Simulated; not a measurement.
A structure of rock-salt MgO (1 1 1) on 3C silicon carbide (1 1 1) (film strained to the substrate, faces as cut) off equilibrium:

```
CELL_PARAMETERS angstrom
      3.09713     0.00000     0.00104
      1.54856     2.68219     0.00179
     -1.15186     0.68443    27.75194
ATOMIC_POSITIONS crystal
  C  0.00298 0.52009 0.02528
  C  0.36913 0.82394 0.11673
  C  0.74090 0.13272 0.20714
  C  0.11667 0.44249 0.29806
  C  0.49642 0.75301 0.38931
  C  0.88045 0.06246 0.47919
  Si 0.02356 0.49732 0.09091
  Si 0.39628 0.80551 0.18376
  Si 0.77183 0.11508 0.27505
  Si 0.15124 0.42566 0.36619
  Si 0.53563 0.73454 0.45687
  Si 0.94850 0.04384 0.54496
  Mg 0.79209 0.63604 0.62449
  Mg 0.19638 0.93899 0.71405
  Mg 0.57575 0.24900 0.80116
  Mg 0.94733 0.55913 0.88926
  Mg 0.31417 0.86547 0.97799
  O  0.50463 0.28291 0.66805
  O  0.88483 0.59488 0.75441
  O  0.26218 0.90512 0.84136
  O  0.63138 0.21565 0.92777
```

The numbers are results of PBE (plane waves to 420 eV, PAW), not measurements. Scalar-relativistic, without spin–orbit coupling; the runs are not spin-polarised. Its k-point mesh 9×9×1, Fermi–Dirac width 0.05 eV.

### Question
What forces act on the atoms (eV/Å, in the order given), and what is the pressure?

### Answer
```csv
atom,Fx,Fy,Fz
C1,-0.038,-0.019,0.276
C2,-0.003,0.003,-0.876
C3,0.002,0.004,0.059
C4,0.017,0.003,0.282
C5,0.053,-0.012,-0.012
C6,0.146,-0.038,-0.629
Si7,0.006,0.010,1.151
Si8,0.036,0.006,0.304
Si9,0.032,0.004,-0.224
Si10,0.008,-0.005,-0.299
Si11,0.028,0.014,-0.338
Si12,-0.021,-0.030,1.851
Mg13,-0.003,-0.023,0.025
Mg14,-0.018,-0.001,0.299
Mg15,-0.015,0.000,0.355
Mg16,-0.014,-0.005,-0.274
Mg17,0.011,0.009,-1.137
O18,-0.179,0.084,-0.981
O19,-0.024,0.001,-0.324
O20,-0.027,0.001,-0.109
O21,0.004,-0.006,0.602
```

Pressure: -1.85 GPa.
